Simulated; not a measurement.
H on the 1x1 (111) surface of fcc Cu, one in a 3x3 cell, energies for each (51.4 Å²). Energies are against ½ H2(g), without zero-point or thermal terms; each row is named by its start.

These are PBE (plane waves to 420 eV, PAW) values and carry that method's errors.

Model: 37-atom slab, 6.2 Å thick at the start under the adsorbate (thin: gaps and levels are the slab's own), 4x4x1 mesh, Fermi-Dirac 0.1 eV, dipole correction, 18 atoms held, the rest relaxed; each run with such symmetry as its start has; no spin, no spin-orbit, no U, no dispersion correction.

A negative adsorption energy means that the adsorbate is more stable on the surface than in its reference. Heights count from the host atoms within 0.3 Å of the top one.

```json
[
 {"starting site": "top Cu", "E_ads (eV)": "0.44", "height (Å)": "1.54", "nearest host atom (Å)": "Cu 1.52", "bonded to": "Cu", "Δ work function (eV)": "0.14", "lateral drift (Å)": "0.0"},
 {"starting site": "hollow Cu-Cu-Cu over Cu at depth 2.1 Å", "E_ads (eV)": "-0.16", "height (Å)": "0.97", "nearest host atom (Å)": "Cu 1.75", "bonded to": "3 Cu", "Δ work function (eV)": "-0.01", "lateral drift (Å)": "0.0"},
 {"starting site": "hollow Cu-Cu-Cu over Cu at depth 4.1 Å", "E_ads (eV)": "-0.15", "height (Å)": "0.96", "nearest host atom (Å)": "Cu 1.74", "bonded to": "3 Cu", "Δ work function (eV)": "-0.01", "lateral drift (Å)": "0.0"}
]
```
